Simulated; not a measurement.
We consider MgO2H2 (P-3m1, No. 164), described by PBE (PAW).

Run with plane-wave cutoff 520 eV, 12×12×8 k mesh (along the axes of the cell as run), Fermi–Dirac smearing 0.01 eV, scalar-relativistic PAW data made under PBE.

On both sides of the equilibrium volume: at 8.349 Å³/atom the pressure is 0.66 GPa and the direct gap at Γ 4.255 eV; at 8.689 Å³/atom they are -0.48 GPa and 4.048 eV. The fitted bulk modulus is 28.3 GPa.

Task: Work out the volume deformation potential of this gap and its pressure coefficient, in two ways.

Result: a_V = dE_g/d ln V = (4.048 − 4.255)/ln(8.689/8.349) = -5.19 eV. Since dP = −B d ln V, dE_g/dP = −a_V/B = 183 meV/GPa. Straight from the pressures: (4.255 − 4.048)/(0.66 − (-0.48)) = 182 meV/GPa. At this level and over this range the gap at Γ widens under pressure.

The program is an electronic-structure code.
